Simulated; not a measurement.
A self-consistent single point of InAs (Fm-3m, 2 atoms in the cell) with the unnamed code.

Method: PBE (plane waves, PAW; the unnamed code).

```
CELL_PARAMETERS angstrom
      0.00000     2.72896     2.72896
      2.72896     0.00000     2.72896
      2.72896     2.72896     0.00000
ATOMIC_POSITIONS crystal
  As 0.00000 0.00000 0.00000
  In 0.50000 0.50000 0.50000
```

Reference input (self-consistent single point, DFT, PBE, plane waves, default PAW files): basis.ecutwfc = 420 eV; kpoints.mp_grid.grid = 5 5 5; hamiltonian.xc = pbe; hamiltonian.pseudopotentials = {kind: paw} (the program's default PAW files); scf.occupations.method = cold; scf.occupations.width = 0.1 eV. This run's input differs from it in these lines:

Unnamed-code input:
```diff
@@ -9,3 +9,3 @@
 basis:
-  ecutwfc: 420.0 eV
+  ecutwfc: 735.0 eV
 kpoints:
```

Output (repeated stretches shortened):

```
SCF iter   1: F=—  HF=-10453.782992 eV  |F-HF|=—  |Δ(HF+E_count)|=         —  Δρ=9.75e-4  dr2=5.95e-4  ethr=1.77e-3  ⟨swp⟩=5.5  Hψ=891  notcnv=0
all-band conjugate gradients solve this SCF's bands
preconditioner: auto → none
SCF iter   2: F=—  HF=-10453.782194 eV  |F-HF|=—  |Δ(HF+E_count)|=   7.98e-4  S|Δr|=    0.00e0  Δρ=8.31e-4  dr2=1.65e-4  ethr=2.13e-6  ⟨swp⟩=2.0  Hψ=356  notcnv=0
SCF iter   3: F=—  HF=-10453.782168 eV  |F-HF|=—  |Δ(HF+E_count)|=   2.64e-5  S|Δr|=    0.00e0  Δρ=3.20e-4  dr2=1.86e-5  ethr=5.90e-7  ⟨swp⟩=2.0  Hψ=246  notcnv=0
SCF iter   4: F=—  HF=-10453.782193 eV  |F-HF|=—  |Δ(HF+E_count)|=   2.53e-5  S|Δr|=    0.00e0  Δρ=6.96e-5  dr2=1.38e-6  ethr=6.63e-8  ⟨swp⟩=2.0  Hψ=271  notcnv=0
SCF iter   5: F=—  HF=-10453.782194 eV  |F-HF|=—  |Δ(HF+E_count)|=   8.08e-7  S|Δr|=    0.00e0  Δρ=3.21e-5  dr2=2.65e-7  ethr=4.93e-9  ⟨swp⟩=2.0  Hψ=321  notcnv=0
SCF iter   6: F=-10453.782194 eV  HF=-10453.782194 eV  |F-HF|=9.10e-8  |Δ(HF+E_count)|=   2.40e-7  S|Δr|=    0.00e0  Δρ=1.56e-5  dr2=6.18e-8  ethr=3.57e-10  ⟨swp⟩=5.4  Hψ=828  notcnv=0
SCF 1 converged in 6 iterations: F = -10453.782194 eV  dr2 = 6.18e-8
Stability not checked (fill_not_monotonic)
Free energy (F): -10453.782194 eV
Internal energy: -10453.778707 eV  (E = F + TS)
E sigma→0 (E₀):  -10453.781032 eV
Entropy (-TS):   -0.003487 eV (-1.743 meV/atom)
Fermi energy:    12.567580 eV
--- Forces (eV/Å), atoms counted from 1 ---
  atom   1  As    -0.00000000    -0.00000000     0.00000000
  atom   2  In     0.00000000    -0.00000000    -0.00000000
--- Stress (GPa, compression-positive) ---
       14.024263       0.000000       0.000000
        0.000000      14.024263       0.000000
       -0.000000      -0.000000      14.024263
  P = ⅓ Tr σ = 14.0243 GPa (140.243 kbar)
  The stress holds the Pulay correction. Without it, at fixed plane waves, as pw.x and ABINIT print it: P = 14.0233 GPa
```

The run converged in 6 iterations. Against the reference run the free energy falls by 1.5 meV/atom and the pressure moves little (14.04 to 14.02 GPa).

The starting cell was generated: these elements placed on a structure prototype, without a prior relaxation; it need not be a known phase or ordering of this composition. The unnamed code's pressure includes its estimate of the finite-basis (Pulay) stress. The run gives no clean gap (levels at the Fermi energy touch, overlap or are partly filled at this smearing), which alone does not show that the compound is a metal.
